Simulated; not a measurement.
Defect migration in zinc-blende AlP: interstitial O, charge state -2. The step: a concerted move, in which O travels most; the atom moves 3.89 Å along (0.00, 0.50, 0.50) of the unit cell; the moving atom starts with neighbours 4 Al at 1.98 Å and ends with 4 Al at 1.98 Å. A PBE band (plane-wave PAW, a 2×2×2 k-point mesh shifted by half a step, 64 host sites, 67 SCF runs with any check of the saddle's order, static, no finite-size correction) gives a forward barrier of 2.35 eV. The saddle point's order was not checked, and it lies on a symmetry element of the cell, where a band can be held. The charge state is imposed; whether it is stable for some Fermi level was not computed. Sites that were not tried may lie lower.

Single points at the band's start and saddle point can refine it. Rough cost of one point, in units of the band's mean SCF on the same machine:

```tsv
Level	Cost of one point
PBE, a 3×3×3 k-point mesh shifted by half a step	about 4
r2SCAN at 500 eV, a 2×2×2 k-point mesh shifted by half a step	about 3
```

Task: Which of these move the barrier by more than 0.1 eV, and how far does each move it?

Result: PBE, a 3×3×3 k-point mesh shifted by half a step: 0.00 eV; r2SCAN at 500 eV, a 2×2×2 k-point mesh shifted by half a step: +0.30 eV. Each functional is compared with PBE at the same k-points.

The program is a code for electronic structure.
